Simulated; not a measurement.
MgTe under load (space group P6_3mc), the program with PBEsol with spin-orbit coupling, rigid bands. Condition of this run: hydrostatic pressure 10 GPa (the target of the relaxation), with the wurtzite structure kept, though real MgTe turns to the NiAs type well below this pressure. Band gap 2.63 eV, N_c = 5.36e19 cm⁻³ and N_v = 2.19e19 cm⁻³ at 300 K, conductivity masses along z (a = (4.29, 0.00, 0.00) Å; b = (-2.15, 3.72, 0.00) Å; c = (0.00, 0.00, 6.93) Å) of 0.443 mₑ (electrons) and 0.475 mₑ (holes). Take k_BT = 0.02585 eV.

Question: A film of it is 2 nm thick, with its normal along the direction named. Estimate the confinement energies in an infinite well.

Answer: ħ²π²/(2m t²) = 0.376 eV·nm²/(m/mₑ × t²) gives 212 meV for electrons and 198 meV for holes, so the gap would widen to about 3.04 eV. Finite barriers and nonparabolic bands lower this, and with several valleys or bands the heaviest mass along the normal sets the lowest level, not this average.

Question: Find the intrinsic carrier density and the intrinsic Fermi level.

Answer: n_i = √(N_c N_v) exp(−E_g/2k_BT) = 3.43e19 × exp(−50.87) = 2.8e-3 cm⁻³. The level lies (k_BT/2) ln(N_v/N_c) = -12 meV from mid-gap (positive towards the conduction band). Each 0.1 eV added to the gap lowers n_i by a factor of 6.9.

Question: What thermal injection velocity √(2k_BT/πm) limits a ballistic channel along the direction named?

Answer: 8.08e6 cm/s for electrons and 7.81e6 cm/s for holes, a ratio of √(m_h/m_e) = 1.04, for dilute carriers.

Rigid bands with the computed gap, which PBEsol typically puts too low, so that n_i comes out too high; masses take one relaxation time for all states.
